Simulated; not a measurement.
Consider CsPbBr3 in the cubic perovskite structure (space group Pm-3m, No. 221; a = 6.003 Å). Axes: x, y, z lie along the cube axes.

The values are results of PBE, no SOC, not measurements.

Base values:

- Band gap: 1.78 eV
- Volume per atom: 43.26 Å³

Now apply this change: uniaxial stress, 1 GPa tension along x, with the cell and atoms free to relax against it.

**Question.** What happens to the energy relative to the base?

**Answer.** The energy increases by 4.1 meV/atom.

**Question.** How does this affect the band gap?

**Answer.** The band gap shrinks by 0.06 eV to 1.72 eV.

**Question.** How does this affect the volume per atom?

**Answer.** The volume per atom increases by 0.93 Å³ to 44.19 Å³.

Spin-orbit coupling, missing from the scalar runs, can matter with Pb. Load acts through the strain it causes; cell and atoms are relaxed under it. Stability under load was not tested beyond the relaxation. Many cubic perovskites are stable only at high temperature; tilts and polar distortions were not tested. This is not the structure that CsPbBr3 has at room temperature and ambient pressure.
